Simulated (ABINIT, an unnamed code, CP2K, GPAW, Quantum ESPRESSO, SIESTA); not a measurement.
# Cl (P1, 4 atoms in the cell) computed with different codes at matched settings

Self-consistent single point.

```
CELL_PARAMETERS angstrom
      2.24000    -3.12000     0.00000
      2.24000     3.12000     0.00000
      0.00000     0.00000     8.26000
ATOMIC_POSITIONS crystal
  Cl 0.87731 0.88016 0.89943
  Cl 0.62048 0.61789 0.39772
  Cl 0.38146 0.37820 0.60284
  Cl 0.12075 0.12376 0.10000
```

All programs got the same cell, k-point mesh and kind of occupations (in the unnamed code's words: kpoints.mp_grid.grid = 7 7 3; scf.occupations.method = fermi_dirac; scf.occupations.width = 0.02 eV); potentials, basis and cutoffs are each program's usual ones.

| code | model | pressure (GPa) | largest force (eV/Å) | gap on the mesh (eV) | cutoff |
|---|---|---|---|---|---|
| Quantum ESPRESSO | PBE, PseudoDojo standard norm-conserving (PBE) pseudopotentials | 1.39 | 0.614 | 2.539 | 60 Ry |
| unnamed code | PBE, default PAW files | 1.45 | 0.632 | 2.560 | default |
| GPAW | PBE, GPAW PAW datasets PBE (gpaw-data 1.0.1) | 1.39 | 0.710 | 2.558 | 550 eV |
| CP2K | PBE, GPW, DZVP-MOLOPT-SR-GTH basis, GTH-PBE potentials (GTH_POTENTIALS) | 1.40 | 0.727 | 2.456 | grid 400 Ry |
| SIESTA | GGA PBE, numerical atomic orbitals TZP, PseudoDojo PBE standard norm-conserving potentials (rewritten from UPF to PSML) | 0.81 | 1.328 | 2.558 | grid 300 Ry |
| ABINIT | PBE, norm-conserving pseudopotentials (PseudoDojo nc-sr-05 PBE standard) | 1.38 | 0.614 | 2.539 | 29 Ha |

Size of the force on each atom (eV/Å): Sizes of forces hide their directions.

```tsv
code	Cl1	Cl2	Cl3	Cl4
Quantum ESPRESSO	0.611	0.207	0.205	0.614
unnamed code	0.630	0.222	0.220	0.632
GPAW	0.708	0.293	0.290	0.710
CP2K	0.724	0.310	0.308	0.727
SIESTA	1.325	0.881	0.879	1.328
ABINIT	0.611	0.207	0.205	0.614
```

Gaps are read on the mesh.

The spread over the programs that give each value: pressure within 0.64 GPa; largest force within 0.714 eV/Å; gap on the mesh within 0.104 eV.

The starting cell has typed, rounded lattice constants, without a prior relaxation at this level. Its atoms were displaced at random from the sites of space group no. 64.

Task: Why do the programs differ, and what cannot be compared?

Result: Differences of this kind can come from the potentials, where these differ, and from what each basis and cutoff leave unconverged. The zero of total energies and Fermi levels follows the potentials and each program's conventions, so they are not compared here. CP2K and SIESTA use small atom-centred bases, whose incompleteness enters pressures, forces and empty levels differently from a plane-wave cutoff. The unnamed code's pressure is given at a fixed set of plane waves, as the other plane-wave codes print theirs. In the force vectors, GPAW (by 0.088), CP2K (by 0.104) and SIESTA (by 0.706) lie more than 0.08 eV/Å from the median of the plane-wave programs.

Left out of this page: FLEUR (stopped by limits of time or memory).

The unnamed code is an electronic-structure program.

Keys are those of the unnamed code.
